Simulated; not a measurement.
Start from BeS in the zinc blende structure (space group F-43m, No. 216).

```
BeS
1.0
    0.00000     2.43428     2.43428
    2.43428     0.00000     2.43428
    2.43428     2.43428     0.00000
S Be
1 1
Direct
  0.75000   0.75000   0.75000
  0.00000   0.00000   0.00000
```

Levels (PAW): r2SCAN (500 eV, spin-orbit coupling left out); HSE06 (420 eV, spin-orbit coupling left out).

Its gap is 3.59 eV with r2SCAN and 4.08 eV with HSE06.

One thing is altered: full substitution S → Se, then cell and atoms are relaxed.

With r2SCAN the gap becomes 3.12 eV.

### Question
If the HSE06 correction stayed the same, what would the HSE06 gap be, and what does the HSE06 run give?

### Answer
A rigid correction of +0.49 eV gives 3.61 eV. The HSE06 run gives 3.49 eV, so the correction itself changes by -0.12 eV.

Single points use the geometry relaxed with r2SCAN. HSE06 was sampled on its mesh, a few special points and the semilocal edge points, so its gap is an upper bound. Stability against distortions was not tested.
